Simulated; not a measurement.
## The 1x1 (100) surface of cubic SrHfO3 (a phase of room or higher temperature, not the 0 K ground state) (cut with top plane O + Sr)

These are PBE (plane waves to 420 eV, PAW) values and carry that method's errors.

Slab: 12 atoms, 8.3 Å thick at the start (thin: gaps and levels are the slab's own); k 6x6x1, smearing 0.01 eV, dipole-corrected; started from already relaxed positions (outer layers rumpled), with 5 atoms held and the rest free, and nothing moved further; symmetry of the start imposed; no spin, no spin-orbit, no U.

| Property | Result |
|---|---|
| gap of the slab on its k-mesh | 3.10 eV |
| highest filled level below the top vacuum level | 4.40 eV |
| cost | around 60 core-seconds (rough) |
